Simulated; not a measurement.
Be2C (antifluorite type), cell Be64C32, at 300 K and a fixed volume of 6.81 Å³/atom (total pressure 1.6 GPa in the classical run, on this k-sampling). Method: PBE (plane waves, PAW). k-points: Γ only. The nuclei were sampled twice by Langevin dynamics: as classical particles (3.0 ps), and as quantum particles by path-integral MD with a ring of 7 beads (0.8 ps). The classical run's thermal shifts were scaled from its mean of 296 K to the target. k_BT = 25.9 meV.

With classical nuclei:

| Item | Value |
|---|---|
| kinetic energy of the nuclei (meV/atom) | 39 |
| potential energy above the static lattice (meV/atom) | 39 |
| pressure above the static lattice's (GPa) | 2.45 ± 0.02 |
| U_iso of Be (mean-square displacement along one axis) | 0.0030 Å² |
| U_iso of C (mean-square displacement along one axis) | 0.0018 Å² |
| Be-Be bond: mean and spread (Å) | 2.173, 0.061 |
| Be-C bond: mean and spread (Å) | 1.881, 0.064 |
| shift of the gap at the cell's Γ point from the static lattice (meV) | -160 |

**Question.** What do these quantities become with quantum nuclei?

**Answer.** 
| Quantity | Result |
|---|---|
| kinetic energy of the nuclei (meV/atom) | 64 |
| potential energy above the static lattice (meV/atom) | 64 ± 1 |
| pressure above the static lattice's (GPa) | 3.93 ± 0.03 |
| U_iso of Be (mean-square displacement along one axis) | 0.0043 Å² |
| U_iso of C (mean-square displacement along one axis) | 0.0028 Å² |
| Be-Be bond: mean and spread (Å) | 2.174, 0.079 |
| Be-C bond: mean and spread (Å) | 1.883, 0.080 |
| shift of the gap at the cell's Γ point from the static lattice (meV) | -250 |
